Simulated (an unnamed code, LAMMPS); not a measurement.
Crystalline C, 1000 atoms, one frame of classical dynamics at 300 K, cell scaled from the potential's lattice parameter to the PBE one and held. Cell 17.86 × 17.86 × 17.86 Å, C1000, 1000 atoms. Prepared with Erhart-Albe potential (SiC_Erhart-Albe.tersoff) (LAMMPS): 30 ps at 300 K at fixed volume, last frame. 

Basis: localised support functions (accuracy medium) on a full density matrix. k-points: zone centre alone; occupations: Fermi-Dirac, 0.026 eV; spin polarisation not allowed. Scalar-relativistic, no spin-orbit coupling.

Question: What bonding does PBE, support functions at accuracy medium on the grid of 420 eV (unnamed code) give?

Answer: 
- coordination (neighbours within 1.824 Å) = 100.0 % 4-fold
- C-C bonds, mean ± spread = 1.547 ± 0.026 Å
- bond angles, mean ± spread = 109.5° ± 1.7°
- pressure (static part) = 0.93 GPa
